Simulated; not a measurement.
Step 7 of a relaxation of a melt-quenched model of amorphous Ti20O43W. It is a model cell: composition and starting density were chosen by hand, and all elements were melted together.

```yaml
crystal:
  lattice:
    - [9.25980, -0.08415, 0.11595]
    - [-0.08415, 9.51020, 0.07033]
    - [0.11595, 0.07033, 9.00110]
  atoms:
    - { symbol: Ti, position: [0.49105, 0.72671, 0.21561] }
    - { symbol: Ti, position: [0.26415, 0.46153, 0.44136] }
    - { symbol: Ti, position: [0.95807, 0.49480, 0.65205] }
    - { symbol: Ti, position: [0.74322, 0.26554, 0.55363] }
    - { symbol: Ti, position: [0.97794, 0.98735, 0.04805] }
    - { symbol: Ti, position: [0.07339, 0.16868, 0.72788] }
    - { symbol: Ti, position: [0.06393, 0.82660, 0.59448] }
    - { symbol: Ti, position: [0.68473, 0.93767, 0.96288] }
    - { symbol: Ti, position: [0.39058, 0.82127, 0.52743] }
    - { symbol: Ti, position: [0.12803, 0.28145, 0.23240] }
    - { symbol: Ti, position: [0.38527, 0.09550, 0.12921] }
    - { symbol: Ti, position: [0.73102, 0.24194, 0.19797] }
    - { symbol: Ti, position: [0.64494, 0.42793, 0.86059] }
    - { symbol: Ti, position: [0.24061, 0.73353, 0.90515] }
    - { symbol: Ti, position: [0.58271, 0.55930, 0.51558] }
    - { symbol: Ti, position: [0.88777, 0.63574, 0.92600] }
    - { symbol: Ti, position: [0.16801, 0.89096, 0.27684] }
    - { symbol: Ti, position: [0.67842, 0.91712, 0.56014] }
    - { symbol: Ti, position: [0.45142, 0.13095, 0.75840] }
    - { symbol: Ti, position: [0.33713, 0.48495, 0.05885] }
    - { symbol: O, position: [0.70096, 0.61679, 0.90234] }
    - { symbol: O, position: [0.67632, 0.64914, 0.34410] }
    - { symbol: O, position: [0.47387, 0.52721, 0.19318] }
    - { symbol: O, position: [0.53931, 0.70920, 0.62850] }
    - { symbol: O, position: [0.07879, 0.73350, 0.40007] }
    - { symbol: O, position: [0.95338, 0.88345, 0.23574] }
    - { symbol: O, position: [0.91585, 0.45496, 0.85191] }
    - { symbol: O, position: [0.54370, 0.87616, 0.40213] }
    - { symbol: O, position: [0.36117, 0.66596, 0.40370] }
    - { symbol: O, position: [0.46259, 0.99180, 0.63250] }
    - { symbol: O, position: [0.78003, 0.07109, 0.06957] }
    - { symbol: O, position: [0.19126, 0.47466, 0.23738] }
    - { symbol: O, position: [0.47685, 0.04623, 0.94654] }
    - { symbol: O, position: [0.84036, 0.81395, 0.50327] }
    - { symbol: O, position: [0.91608, 0.53385, 0.43381] }
    - { symbol: O, position: [0.87434, 0.85364, 0.94777] }
    - { symbol: O, position: [0.14982, 0.49151, 0.60599] }
    - { symbol: O, position: [0.72024, 0.47708, 0.63997] }
    - { symbol: O, position: [0.96836, 0.68763, 0.72360] }
    - { symbol: O, position: [0.02104, 0.99774, 0.66013] }
    - { symbol: O, position: [0.35665, 0.89314, 0.19992] }
    - { symbol: O, position: [0.53588, 0.14800, 0.22406] }
    - { symbol: O, position: [0.45683, 0.43611, 0.88927] }
    - { symbol: O, position: [0.90355, 0.62268, 0.14002] }
    - { symbol: O, position: [0.24033, 0.78158, 0.69665] }
    - { symbol: O, position: [0.02794, 0.14097, 0.91777] }
    - { symbol: O, position: [0.69573, 0.34347, 0.37677] }
    - { symbol: O, position: [0.16865, 0.56295, 0.95069] }
    - { symbol: O, position: [0.19503, 0.27515, 0.41817] }
    - { symbol: O, position: [0.61617, 0.24695, 0.72942] }
    - { symbol: O, position: [0.26996, 0.19368, 0.73574] }
    - { symbol: O, position: [0.43965, 0.42534, 0.52157] }
    - { symbol: O, position: [0.39583, 0.69763, 0.01577] }
    - { symbol: O, position: [0.69469, 0.34693, 0.03980] }
    - { symbol: O, position: [0.22294, 0.93237, 0.46586] }
    - { symbol: O, position: [0.15706, 0.07393, 0.19671] }
    - { symbol: O, position: [0.63321, 0.81578, 0.11094] }
    - { symbol: O, position: [0.69634, 0.94553, 0.75899] }
    - { symbol: O, position: [0.93599, 0.28487, 0.62123] }
    - { symbol: O, position: [0.93296, 0.25888, 0.22122] }
    - { symbol: O, position: [0.29977, 0.27651, 0.08895] }
    - { symbol: O, position: [0.74095, 0.08807, 0.48745] }
    - { symbol: O, position: [0.13969, 0.86294, 0.00844] }
    - { symbol: W, position: [0.88137, 0.68985, 0.32737] }
```

Method: PBE, scalar-relativistic without spin-orbit coupling (plane waves to 420 eV, PAW). Sampling: the zone centre alone; Fermi-Dirac width 0.02 eV; no spin polarisation.

Problem. List the forces that the calculation returns.

Solution. 
```json
[
 {"atom": "Ti1", "Fx": "-0.06", "Fy": "-0.11", "Fz": "0.02"},
 {"atom": "Ti2", "Fx": "0.11", "Fy": "-0.01", "Fz": "0.02"},
 {"atom": "Ti3", "Fx": "-0.01", "Fy": "-0.02", "Fz": "0.02"},
 {"atom": "Ti4", "Fx": "0.01", "Fy": "-0.06", "Fz": "-0.07"},
 {"atom": "Ti5", "Fx": "-0.05", "Fy": "0.04", "Fz": "0.05"},
 {"atom": "Ti6", "Fx": "-0.01", "Fy": "-0.02", "Fz": "-0.03"},
 {"atom": "Ti7", "Fx": "0.03", "Fy": "-0.03", "Fz": "-0.04"},
 {"atom": "Ti8", "Fx": "-0.02", "Fy": "0.06", "Fz": "0.02"},
 {"atom": "Ti9", "Fx": "0.04", "Fy": "0.06", "Fz": "0.11"},
 {"atom": "Ti10", "Fx": "-0.02", "Fy": "-0.06", "Fz": "0.02"},
 {"atom": "Ti11", "Fx": "0.00", "Fy": "-0.02", "Fz": "0.03"},
 {"atom": "Ti12", "Fx": "0.05", "Fy": "-0.03", "Fz": "-0.01"},
 {"atom": "Ti13", "Fx": "0.05", "Fy": "-0.07", "Fz": "0.06"},
 {"atom": "Ti14", "Fx": "0.03", "Fy": "-0.13", "Fz": "0.04"},
 {"atom": "Ti15", "Fx": "-0.07", "Fy": "-0.17", "Fz": "0.04"},
 {"atom": "Ti16", "Fx": "-0.10", "Fy": "0.02", "Fz": "-0.02"},
 {"atom": "Ti17", "Fx": "0.00", "Fy": "0.08", "Fz": "-0.13"},
 {"atom": "Ti18", "Fx": "-0.01", "Fy": "-0.02", "Fz": "0.04"},
 {"atom": "Ti19", "Fx": "-0.02", "Fy": "-0.08", "Fz": "-0.06"},
 {"atom": "Ti20", "Fx": "-0.01", "Fy": "-0.05", "Fz": "0.00"},
 {"atom": "O21", "Fx": "0.02", "Fy": "0.01", "Fz": "0.00"},
 {"atom": "O22", "Fx": "0.13", "Fy": "0.03", "Fz": "-0.01"},
 {"atom": "O23", "Fx": "0.00", "Fy": "0.06", "Fz": "0.03"},
 {"atom": "O24", "Fx": "0.00", "Fy": "0.01", "Fz": "0.04"},
 {"atom": "O25", "Fx": "0.13", "Fy": "-0.06", "Fz": "0.02"},
 {"atom": "O26", "Fx": "-0.05", "Fy": "-0.02", "Fz": "0.04"},
 {"atom": "O27", "Fx": "-0.04", "Fy": "0.00", "Fz": "-0.02"},
 {"atom": "O28", "Fx": "-0.03", "Fy": "0.02", "Fz": "-0.04"},
 {"atom": "O29", "Fx": "0.01", "Fy": "0.01", "Fz": "-0.06"},
 {"atom": "O30", "Fx": "-0.01", "Fy": "0.01", "Fz": "-0.04"},
 {"atom": "O31", "Fx": "0.03", "Fy": "-0.02", "Fz": "-0.04"},
 {"atom": "O32", "Fx": "0.00", "Fy": "0.05", "Fz": "-0.04"},
 {"atom": "O33", "Fx": "0.01", "Fy": "-0.02", "Fz": "0.10"},
 {"atom": "O34", "Fx": "0.02", "Fy": "-0.02", "Fz": "-0.06"},
 {"atom": "O35", "Fx": "0.02", "Fy": "-0.08", "Fz": "0.07"},
 {"atom": "O36", "Fx": "0.04", "Fy": "-0.08", "Fz": "-0.02"},
 {"atom": "O37", "Fx": "-0.08", "Fy": "-0.01", "Fz": "0.05"},
 {"atom": "O38", "Fx": "0.04", "Fy": "0.02", "Fz": "0.02"},
 {"atom": "O39", "Fx": "-0.03", "Fy": "-0.04", "Fz": "0.05"},
 {"atom": "O40", "Fx": "-0.02", "Fy": "0.08", "Fz": "0.02"},
 {"atom": "O41", "Fx": "-0.02", "Fy": "0.04", "Fz": "-0.01"},
 {"atom": "O42", "Fx": "-0.03", "Fy": "-0.02", "Fz": "-0.01"},
 {"atom": "O43", "Fx": "0.03", "Fy": "0.00", "Fz": "-0.06"},
 {"atom": "O44", "Fx": "0.04", "Fy": "0.07", "Fz": "0.06"},
 {"atom": "O45", "Fx": "0.02", "Fy": "-0.02", "Fz": "0.10"},
 {"atom": "O46", "Fx": "0.03", "Fy": "0.04", "Fz": "-0.03"},
 {"atom": "O47", "Fx": "-0.01", "Fy": "0.00", "Fz": "0.06"},
 {"atom": "O48", "Fx": "0.08", "Fy": "0.12", "Fz": "-0.05"},
 {"atom": "O49", "Fx": "0.00", "Fy": "-0.04", "Fz": "0.01"},
 {"atom": "O50", "Fx": "0.12", "Fy": "0.06", "Fz": "-0.06"},
 {"atom": "O51", "Fx": "-0.14", "Fy": "0.02", "Fz": "0.00"},
 {"atom": "O52", "Fx": "0.00", "Fy": "0.05", "Fz": "-0.01"},
 {"atom": "O53", "Fx": "-0.11", "Fy": "0.09", "Fz": "-0.13"},
 {"atom": "O54", "Fx": "-0.02", "Fy": "0.06", "Fz": "-0.04"},
 {"atom": "O55", "Fx": "0.00", "Fy": "0.06", "Fz": "0.01"},
 {"atom": "O56", "Fx": "0.02", "Fy": "-0.04", "Fz": "0.01"},
 {"atom": "O57", "Fx": "0.00", "Fy": "0.04", "Fz": "-0.05"},
 {"atom": "O58", "Fx": "0.03", "Fy": "-0.02", "Fz": "0.03"},
 {"atom": "O59", "Fx": "-0.02", "Fy": "0.01", "Fz": "0.04"},
 {"atom": "O60", "Fx": "-0.01", "Fy": "0.00", "Fz": "-0.01"},
 {"atom": "O61", "Fx": "0.01", "Fy": "0.01", "Fz": "0.01"},
 {"atom": "O62", "Fx": "0.03", "Fy": "0.15", "Fz": "0.04"},
 {"atom": "O63", "Fx": "0.09", "Fy": "-0.07", "Fz": "0.02"},
 {"atom": "W64", "Fx": "-0.28", "Fy": "0.06", "Fz": "-0.15"}
]
```
(forces in eV/Å)
